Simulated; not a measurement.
# Al on the 1x1 (0001) surface of hcp Ru, one in a 2x1 cell, started at the site 'hollow Ru-Ru-Ru'

Method: PBE (plane waves to 420 eV, PAW).

Slab: 9 atoms, 6.3 Å thick at the start under the adsorbate (thin: gaps and levels are the slab's own); k 6x12x1, smearing 0.1 eV, dipole-corrected; 4 atoms held, the rest relaxed; start symmetry kept, larger cells not searched; no spin, no spin-orbit, no U, no dispersion correction. At the end it is bonded to 3 Ru. In PBE this state lies 0.03 eV over the lowest of the starts that converged ('top Ru').

```yaml
adsorption energy against an atom of fcc Al: -71 kJ/mol
work_function_of_the_top_face: 4.42 eV
change_of_the_work_function: -0.58 eV
change_of_the_step_from_the_bottom_to_the_top_vacuum_level_against_the_clean_slab: -0.60 eV
energy_released_by_relaxation: 0.13 eV
height of the binding atom over the mean of the host atoms within 0.3 Å of the top one: 2.027 Å
nearest_host_atoms_of_the_binding_atom: two Ru at 2.56 Å, one Ru at 2.64 Å
largest_move_of_a_host_atom: 0.06 Å
cost: roughly 110 core-seconds
```

A negative adsorption energy means that the adsorbate is more stable on the surface than in its reference.
